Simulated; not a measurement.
# C on the 1x1 (100) surface of rock-salt TiC (cut with top plane C + Ti), one in a 2x1 cell, started at the site 'bridge C-Ti (span 2.2 Å)'

Host crystal: rock-salt TiC, a metal or without a clear band gap (PBE).

Computed with PBE (plane waves to 420 eV, PAW).

Model: 17-atom slab, 6.6 Å thick at the start under the adsorbate (thin: gaps and levels are the slab's own), 5x10x1 mesh, Fermi-Dirac 0.1 eV, dipole correction, 8 atoms held, the rest relaxed; no symmetry held; no spin, no spin-orbit, no U, no dispersion correction. At the end it is bonded to C + 2 Ti. In PBE it is, or lies within 0.03 eV of, the lowest of the starts that converged.

* **energy of the end state, in which the adsorbate paired with a surface C atom, against an atom of graphite**: 1.74 eV
* **work function of the top face**: 5.65 eV
* **change of the work function**: 1.20 eV
* **change of the step from the bottom to the top vacuum level, against the clean slab**: 1.17 eV
* **energy released by relaxation**: 4.11 eV
* **height of the binding atom over the mean of the host atoms within 0.3 Å of the top one**: 1.191 Å
* **largest move of a host atom**: 0.11 Å
* **note**: in the relaxation the adsorbate left its starting site by 0.8 Å
* **cost**: about 18 core-minutes (a rough figure)

A negative adsorption energy means that the adsorbate is more stable on the surface than in its reference.
